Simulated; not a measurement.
Consider the following.

```yaml
crystal:
  lattice:
    - [4.41242, 0.00000, 0.00000]
    - [0.00000, 4.41242, 0.00000]
    - [0.00000, 0.00000, 2.87651]
  atoms:
    - { symbol: Ge, position: [0.50000, 0.50000, 0.50000] }
    - { symbol: Ge, position: [0.00000, 0.00000, 0.00000] }
    - { symbol: O, position: [0.30577, 0.30577, 0.00000] }
    - { symbol: O, position: [0.69423, 0.69423, 0.00000] }
    - { symbol: O, position: [0.19423, 0.80577, 0.50000] }
    - { symbol: O, position: [0.80577, 0.19423, 0.50000] }
```

Space group of this cell: P4_2/mnm, rutile. The cell is taken as given; by r2SCAN its mean pressure is -1.0 GPa.

The numbers are results of r2SCAN (plane waves, PAW), not measurements.

The current runs along the normal of the first two printed vectors; no spin-orbit coupling. Scaled by the factor s: all lengths (ions clamped). Meshes 8×8×10 and 8×8 across the current in all rows.

```json
[
 {"s": "0.98", "mean pressure (GPa)": "17.7", "slowest mid-gap decay constant κ (1/Å)": "0.276"},
 {"s": "1.00", "mean pressure (GPa)": "-1.0", "slowest mid-gap decay constant κ (1/Å)": "0.226"},
 {"s": "1.02", "mean pressure (GPa)": "-14.8", "slowest mid-gap decay constant κ (1/Å)": "?"}
]
```

Q: Take the slope of the slowest mid-gap decay constant κ against ln s from the two given rows, extrapolate to s = 1.02, and say what the run there gives.

A: Slope = (0.276 − 0.226) / ln 0.98 = -2.47 1/Å. The line gives 0.226 + (-2.47) × ln 1.02 = 0.177 1/Å. The run gives 0.174 1/Å, 0.003 1/Å under the line, 6 % of the predicted step.
